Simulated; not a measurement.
GaAgS2: response to strain

Consider GaAgS$_{2}$ in the chalcopyrite structure (space group I-42d, No. 122; a = 5.651 Å, c = 10.499 Å). Axes: x, y, z lie along a, b, c of the conventional cell.

Strains are applied to the cell and any free atomic positions relax; under biaxial strain the out-of-plane vector relaxes too.

Levels (PAW): PBEsol (420 eV, no spin-orbit coupling); r2SCAN (500 eV, spin-orbit coupling left out); HSE06 (420 eV, spin-orbit coupling left out).

Band gaps by level, all at the geometries relaxed with PBEsol:

```csv
case,PBEsol,r2SCAN,HSE06
base,0.93 eV,1.51 eV,2.18 eV
"biaxial strain −2.28 %, plane normal [001], relaxed out of plane",0.94 eV,1.51 eV,2.19 eV
isotropic strain +0.36 %,0.89 eV,1.47 eV,2.14 eV
```

The HSE06 gap under biaxial strain comes from a 4×4×4 k-mesh and the other two HSE06 gaps from 6×6×6, so the 0.01 eV between the base and the biaxial case at that level may be due to the mesh. Single points use the geometry relaxed with PBEsol. Whether these cells are dynamically stable was not tested.
